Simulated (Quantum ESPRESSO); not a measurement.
**Input and output of a self-consistent single point for CdPt (P4mm, 2 atoms in the cell) (Quantum ESPRESSO)**

Method: PBEsol, SSSP 1.1.2 efficiency (PBE) pseudopotentials (plane waves; Quantum ESPRESSO).

Input:

```fortran
&control
  calculation = 'scf'
  prefix = 'scf'
  outdir = './out'
  pseudo_dir = './'
  tprnfor = .true.
  tstress = .true.
/
&system
  ibrav = 6
  celldm(1) = 5.62477737
  celldm(3) = 1.2882603215
  nat = 2
  ntyp = 2
  ecutwfc = 45
  ecutrho = 360
  occupations = 'smearing'
  smearing = 'fd'
  degauss = 0.0073499
  input_dft = 'pbesol'
/
&electrons
  conv_thr = 1.0e-11
  mixing_beta = 0.4
/
ATOMIC_SPECIES
Cd   112.4140  Cd.pbe-dn-rrkjus_psl.0.3.1.UPF
Pt   195.0840  pt_pbe_v1.4.uspp.F.UPF
ATOMIC_POSITIONS crystal
Cd    0.00000000    0.00000000    0.01303900
Pt    0.50000000    0.50000000    0.50000000
K_POINTS automatic
7 7 6  0 0 0
```

Log, with long lists cut:

```
     file Cd.pbe-dn-rrkjus_psl.0.3.1.UPF: wavefunction(s)  4D renormalized
     G-vector sticks info
     --------------------
     sticks:   dense  smooth     PW     G-vecs:    dense   smooth      PW
     Sum         889     441    145                26323     9271    1617

     bravais-lattice index     =            6
     lattice parameter (alat)  =       5.6248  a.u.
     unit-cell volume          =     229.2554 (a.u.)^3
     number of atoms/cell      =            2
     number of atomic types    =            2
     number of electrons       =        28.00
     number of Kohn-Sham states=           18
     kinetic-energy cutoff     =      45.0000  Ry
     charge density cutoff     =     360.0000  Ry
     scf convergence threshold =      1.0E-11
     mixing beta               =       0.4000
     number of iterations used =            8  plain     mixing
     Exchange-correlation= PBESOL
                           (   1   4  10   8   0   0   0)

     crystal axes: (cart. coord. in units of alat)
               a(1) = (   1.000000   0.000000   0.000000 )
               a(2) = (   0.000000   1.000000   0.000000 )
               a(3) = (   0.000000   0.000000   1.288260 )

     reciprocal axes: (cart. coord. in units 2 pi/alat)
               b(1) = (  1.000000  0.000000  0.000000 )
               b(2) = (  0.000000  1.000000  0.000000 )
               b(3) = (  0.000000  0.000000  0.776241 )

     ./Cd.pbe-dn-rrkjus_psl.0.3.1.UPF
     Pseudo is Ultrasoft + core correction, Zval = 12.0
     Using radial grid of 1239 points,  6 beta functions with:
     Q(r) pseudized with 0 coefficients

     ./pt_pbe_v1.4.uspp.F.UPF
     Pseudo is Ultrasoft + core correction, Zval = 16.0
     Using radial grid of  985 points,  6 beta functions with:
     Q(r) pseudized with  8 coefficients,  rinner =    1.300   1.300   1.300
                                                       1.300   1.300

     atomic species   valence    mass     pseudopotential
     Cd               12.00   112.41400     Cd( 1.00)
     Pt               16.00   195.08400     Pt( 1.00)

      8 Sym. Ops. (no inversion) found

   Cartesian axes

     site n.     atom                  positions (alat units)
         1        Cd     tau(   1) = (   0.0000000   0.0000000   0.0167976  )
         2        Pt     tau(   2) = (   0.5000000   0.5000000   0.6441302  )

     number of k points=    40  Fermi-Dirac smearing, width (Ry)=  0.0073
                       cart. coord. in units 2pi/alat
        k(    1) = (   0.0000000   0.0000000   0.0000000), wk =   0.0068027
        k(    2) = (   0.0000000   0.0000000   0.1293734), wk =   0.0136054
        k(    3) = (   0.0000000   0.0000000   0.2587469), wk =   0.0136054
   [... 37 lines left out ...]

     Dense  grid:    26323 G-vectors     FFT dimensions: (  36,  36,  45)

     Smooth grid:     9271 G-vectors     FFT dimensions: (  25,  25,  32)

     Initial potential from superposition of free atoms

     starting charge      27.4951, renormalised to      28.0000

     negative rho (up, down):  1.859E-01 0.000E+00

     Self-consistent Calculation

     iteration #  1     ecut=    45.00 Ry     beta= 0.40
     Davidson diagonalization with overlap
     ethr =  1.00E-02,  avg # of iterations =  2.7

     negative rho (up, down):  1.764E-01 0.000E+00

     total energy              =    -331.91678069 Ry
     estimated scf accuracy    <       1.06381412 Ry

     iteration #  2     ecut=    45.00 Ry     beta= 0.40
     Davidson diagonalization with overlap
     ethr =  3.80E-03,  avg # of iterations =  2.0

     negative rho (up, down):  1.778E-01 0.000E+00

     total energy              =    -332.18966675 Ry
     estimated scf accuracy    <       0.25413757 Ry

     iteration #  3     ecut=    45.00 Ry     beta= 0.40
     Davidson diagonalization with overlap
     ethr =  9.08E-04,  avg # of iterations =  2.0

     negative rho (up, down):  1.769E-01 0.000E+00

     total energy              =    -332.23549292 Ry
     estimated scf accuracy    <       0.00459847 Ry

   [... 7 blocks of this kind left out ...]

     iteration # 11     ecut=    45.00 Ry     beta= 0.40
     Davidson diagonalization with overlap
     ethr =  1.98E-13,  avg # of iterations =  2.4

     negative rho (up, down):  1.760E-01 0.000E+00

     total energy              =    -332.23700632 Ry
     estimated scf accuracy    <          2.9E-11 Ry

     iteration # 12     ecut=    45.00 Ry     beta= 0.40
     Davidson diagonalization with overlap
     ethr =  1.05E-13,  avg # of iterations =  2.0

     negative rho (up, down):  1.760E-01 0.000E+00

     End of self-consistent calculation

          k = 0.0000 0.0000 0.0000 (  1175 PWs)   bands (ev):

   -35.4257 -35.3236 -35.3236   7.1398   7.3855   7.6338   8.5409   8.5409
     8.8663  12.7222  13.2831  15.3518  15.3518  15.8538  18.4501  24.1220
    25.2112  25.2112

          k = 0.0000 0.0000 0.1294 (  1167 PWs)   bands (ev):

   -35.4270 -35.3236 -35.3236   7.4187   7.4278   7.7855   8.5646   8.5646
     8.8748  12.6532  13.0884  15.1504  15.1504  15.8312  16.8706  25.9114
    25.9114  26.3379

   [... 38 blocks of this kind left out ...]

     the Fermi energy is    16.7052 ev

!    total energy              =    -332.23700632 Ry
     estimated scf accuracy    <          7.1E-13 Ry
     smearing contrib. (-TS)   =      -0.00127483 Ry
     internal energy E=F+TS    =    -332.23573149 Ry

     The total energy is F=E-TS. E is the sum of the following terms:
     one-electron contribution =     -49.64132026 Ry
     hartree contribution      =      52.00426203 Ry
     xc contribution           =     -99.10102997 Ry
     ewald contribution        =    -235.49764329 Ry

     convergence has been achieved in  12 iterations

     negative rho (up, down):  1.760E-01 0.000E+00

     Forces acting on atoms (cartesian axes, Ry/au):

     atom    1 type  1   force =     0.00000000    0.00000000   -0.01443345
     atom    2 type  2   force =     0.00000000    0.00000000    0.01443345

     Total force =     0.020412     Total SCF correction =     0.000001

     negative rho (up, down):  1.760E-01 0.000E+00
          total   stress  (Ry/bohr**3)                   (kbar)     P=      -39.02
  -0.00026197   0.00000000   0.00000000          -38.54        0.00        0.00
   0.00000000  -0.00026197   0.00000000            0.00      -38.54        0.00
   0.00000000   0.00000000  -0.00027191            0.00        0.00      -40.00

   JOB DONE.
```

The run converged in 12 iterations.

The starting cell comes from a database of computed structures (which also holds hypothetical and non-ambient phases and stackings), without a prior relaxation at this level. Its lattice was rescaled by up to half a per cent. One atom was moved a little off its site on purpose. Spin polarisation is off. With a pressure of about -4 GPa the cell is away from its equilibrium volume at this level.
